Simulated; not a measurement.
Si (diamond structure), cut as (111) film, 2 layers, monohydride (silicane, held at the bulk lattice); geometry relaxed with PBE. The relaxation kept the symmetry of its start, so a lower minimum of less symmetry isn't excluded. The in-plane lattice is held at the bulk value. With PBE the gap on the k-mesh of the run is 2.18 eV. k-points: Γ-centred 8×8×1 mesh; occupations: Fermi-Dirac, 0.020 eV; spin polarisation not allowed. Scalar-relativistic, no spin-orbit coupling.

What gap does HSE06 give on the same geometry and mesh?

2.90 eV, wider by 0.72 eV.
